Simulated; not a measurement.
**Effective masses and thermopower of AlP under load (space group F-43m)**

Data:

```yaml
crystal:
  lattice:
    - [0.00000, 2.68851, 2.68851]
    - [2.68851, 0.00000, 2.68851]
    - [2.68851, 2.68851, 0.00000]
  atoms:
    - { symbol: Al, position: [0.00000, 0.00000, 0.00000] }
    - { symbol: P, position: [0.75000, 0.75000, 0.75000] }
```

Level of theory: PBEsol, rigid bands (plane waves, PAW, scalar-relativistic). Condition of this run: hydrostatic pressure 5 GPa (the target of the relaxation). Cell: cell and atoms relaxed with PBEsol, then loaded as said.

```yaml
band_gap: 1.35 eV
electron conductivity mass (300 K, dilute): 0.32 mₑ
hole conductivity mass (300 K, dilute): 0.59 mₑ
effective density of states N_c (300 K): 1.6e19 cm⁻³
effective density of states N_v (300 K): 1.0e20 cm⁻³
density_of_states_mass_electrons: 0.74 mₑ
density_of_states_mass_holes: 2.5 mₑ
Seebeck coefficient, n-type 1e19 cm⁻³, 300 K: -258 μV/K
best n-type power factor at 300 K for τ = 10 fs (best axis; densities from 1e16 to 1e21 cm⁻³ tried, whether or not they can be reached): 7.7 μW/(cm·K²) at 3e19 cm⁻³
Seebeck coefficient, p-type 1e19 cm⁻³, 300 K: 406 μV/K
best p-type power factor at 300 K for τ = 10 fs (best axis; densities from 1e16 to 1e21 cm⁻³ tried, whether or not they can be reached): 24 μW/(cm·K²) at 3e20 cm⁻³
```

Rigid bands; masses and Seebeck coefficients take one relaxation time τ for all states and one kind of carrier; polarons and phonon drag are left out. Spin-orbit coupling is left out; where it splits the top of the valence band, N_v and the p-type Seebeck coefficient come out somewhat high without it.
